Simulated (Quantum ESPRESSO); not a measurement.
A user runs Quantum ESPRESSO on ZnGa2O4 (Fd-3m, 14 atoms in the cell) and asks whether the run is sound. The aim is a self-consistent single point with DFT, PBE, plane waves, PseudoDojo standard norm-conserving (PBE) pseudopotentials.

This input was run:

```fortran
&control
 calculation = 'scf'
 outdir = './tmp/'
 pseudo_dir = './'
 tprnfor = .true.
 tstress = .true.
/
&system
 ibrav = 0
 nat = 14
 ntyp = 3
 ecutwfc = 85
 occupations = 'smearing'
 smearing = 'gauss'
 degauss = 0.00147
/
&electrons
 conv_thr = 1.0d-10
 mixing_beta = 0.4
/
ATOMIC_SPECIES
Zn    65.3800  Zn.upf
Ga    69.7230  Ga.upf
O     15.9990  O.upf
ATOMIC_POSITIONS crystal
Zn    0.00000000    0.00000000    0.00000000
Zn    2.04772200    2.04772200    2.04772200
Ga    3.07158300    5.11930500    3.07158300
Ga    5.11930500    3.07158300    3.07158300
Ga    3.07158300    3.07158300    5.11930500
Ga    5.11930500    5.11930500    5.11930500
O     5.02101400    3.16987400    5.02101400
O     7.06873600    5.21759600    5.21759600
O     5.02101400    5.02101400    3.16987400
O     5.21759600    7.06873600    5.21759600
O     3.16987400    3.16987400    3.16987400
O     7.06873600    7.06873600    7.06873600
O     3.16987400    5.02101400    5.02101400
O     5.21759600    5.21759600    7.06873600
K_POINTS automatic
7 7 7  0 0 0
CELL_PARAMETERS angstrom
   0.00000000     4.09544400     4.09544400
   4.09544400     0.00000000     4.09544400
   4.09544400     4.09544400     0.00000000
```

The program printed (abridged):

```
     Message from routine setup:
     using ibrav=0 with symmetry is DISCOURAGED, use correct ibrav instead
     G-vector sticks info
     --------------------
     sticks:   dense  smooth     PW     G-vecs:    dense   smooth      PW
   [... lines left out ...]
         8        O      tau(   8) = (   7.3787950   8.6877487   8.6877487  )
         9        O      tau(   9) = (   5.7918324   5.7918324   7.1007861  )
        10        O      tau(  10) = (   8.6877487   7.3787950   8.6877487  )
        11        O      tau(  11) = (   4.4828788   4.4828788   4.4828788  )
        12        O      tau(  12) = (   9.9967023   9.9967023   9.9967023  )
        13        O      tau(  13) = (   7.1007861   5.7918324   5.7918324  )
        14        O      tau(  14) = (   8.6877487   8.6877487   7.3787950  )

     number of k points=    44  Gaussian smearing, width (Ry)=  0.0015
                       cart. coord. in units 2pi/alat
        k(    1) = (   0.0000000   0.0000000   0.0000000), wk =   0.0058309
        k(    2) = (   0.1010153   0.1010153  -0.1010153), wk =   0.0349854
        k(    3) = (   0.2020305   0.2020305  -0.2020305), wk =   0.0349854
   [... 41 lines left out ...]

     Dense  grid:    98069 G-vectors     FFT dimensions: (  72,  72,  72)

     Initial potential from superposition of free atoms

     starting charge     139.9890, renormalised to     140.0000
     Self-consistent Calculation

     iteration #  1     ecut=    85.00 Ry     beta= 0.40

     total energy              =    1022.85775762 Ry
     estimated scf accuracy    <     118.86500261 Ry

     iteration #  2     ecut=    85.00 Ry     beta= 0.40

     total energy              =    1002.87684603 Ry
     estimated scf accuracy    <      73.61344268 Ry

     iteration #  3     ecut=    85.00 Ry     beta= 0.40

     total energy              =     990.56138145 Ry
     estimated scf accuracy    <       5.34222734 Ry

   [... 11 blocks of this kind left out ...]

     iteration # 15     ecut=    85.00 Ry     beta= 0.40

     total energy              =     990.03832690 Ry
     estimated scf accuracy    <          1.6E-10 Ry

     iteration # 16     ecut=    85.00 Ry     beta= 0.40
     End of self-consistent calculation

     the Fermi energy is    13.5276 ev

!    total energy              =     990.03832690 Ry
     estimated scf accuracy    <          4.4E-11 Ry
     smearing contrib. (-TS)   =      -0.00000000 Ry
     internal energy E=F+TS    =     990.03832690 Ry

     convergence has been achieved in  16 iterations

     Forces acting on atoms (cartesian axes, Ry/au):

     atom    1 type  1   force =  -117.47528079 -117.47528079 -117.47528079
     atom    2 type  1   force =  -794.97345821 -794.97345821 -794.97345821
     atom    3 type  2   force =  1201.79675809-1594.87906182 1201.79675809
     atom    4 type  2   force = -1594.87906182 1201.79675809 1201.79675809
   [... lines left out ...]

     Total force =  4434.776496     Total SCF correction =     0.000100

          total   stress  (Ry/bohr**3)                   (kbar)     P=   351917.23
   2.39228472   0.54920421   0.54920421       351917.23    80790.73    80790.73
   0.54920421   2.39228472   0.54920421        80790.73   351917.23    80790.73
   0.54920421   0.54920421   2.39228472        80790.73    80790.73   351917.23

   JOB DONE.
```

Q: Is anything amiss in this input, and did it matter?

A: The run is not sound. The fault is fractional and Cartesian coordinates mixed up. The same three numbers mean different points as fractional and as Cartesian coordinates. To fix it, make label and numbers agree, by changing either. The run converged in 16 iterations without an error; against the sound input the free energy goes up by 2630 eV/atom, the pressure goes from 19.91 to 35190 GPa and the gap on the mesh goes from 3.066 to 0.414 eV.

An input that runs soundly differs in these lines (not the only fix; some lines may just follow from the change or write a value another way):
```diff
-ATOMIC_POSITIONS crystal
+ATOMIC_POSITIONS angstrom
-O     5.02101400    3.16987400    5.02101400
-O     7.06873600    5.21759600    5.21759600
-O     5.02101400    5.02101400    3.16987400
-O     5.21759600    7.06873600    5.21759600
-O     3.16987400    3.16987400    3.16987400
-O     7.06873600    7.06873600    7.06873600
-O     3.16987400    5.02101400    5.02101400
-O     5.21759600    5.21759600    7.06873600
+O     5.02101434    3.16987366    5.02101434
+O     7.06873634    5.21759566    5.21759566
+O     5.02101434    5.02101434    3.16987366
+O     5.21759566    7.06873634    5.21759566
+O     3.16987366    3.16987366    3.16987366
+O     7.06873634    7.06873634    7.06873634
+O     3.16987366    5.02101434    5.02101434
+O     5.21759566    5.21759566    7.06873634
```

With that input, the run converged in 13 iterations: free energy E − TS -23306.9473 eV; top of the valence band (on the code's own zero) 10.57 eV; gap on the k-point mesh 3.07 eV; pressure 19.91 GPa; largest force (vector length) 0.688 eV/Å (DFT, PBE, plane waves, PseudoDojo standard norm-conserving (PBE) pseudopotentials).

On the sound input: the starting cell has typed, rounded lattice constants, without a prior relaxation at this level. Its lattice was rescaled by a random factor within 2.5 % of one. With a pressure of about 20 GPa the cell is away from its equilibrium volume at this level.
